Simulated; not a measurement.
F on the 1x1 (001) surface of C54 TiSi2 (cut with top plane 2 Si + Ti), one in a 1x1 cell, started at the site 'hollow Si-Si-Ti #2'

Host crystal: C54 TiSi2, a metal or without a clear band gap (PBE).

Computed with PBE (plane waves to 420 eV, PAW).

Set-up: 13 atoms, 6.4 Å thick at the start under the adsorbate (thin: gaps and levels are the slab's own); mesh 8x8x1; 0.1 eV smearing; dipole correction on; 6 atoms held, the rest relaxed; no symmetry held; no spin, no spin-orbit, no U, no dispersion correction. At the end it is bonded to Ti. In PBE it is, or lies within 0.03 eV of, the lowest of the starts that converged.

- adsorption energy against ½ F2(g) = -4.41 eV
- work function of the top face = 5.98 eV
- change of the work function = 2.27 eV
- change of the step from the bottom to the top vacuum level, against the clean slab = 2.30 eV
- energy released by relaxation = 1.28 eV
- height of the binding atom over the mean of the host atoms within 0.3 Å of the top one = 1.967 Å
- nearest host atoms of the binding atom = Ti at 1.79 Å, Si at 3.34 Å, Si at 3.34 Å
- largest move of a host atom = 0.23 Å
- caution = the clean host was not checked against rearrangement in a larger or rattled cell
- note = in the relaxation the adsorbate left its starting site by 1.6 Å
- cost = very roughly 9 core-minutes

A negative adsorption energy means that the adsorbate is more stable on the surface than in its reference.
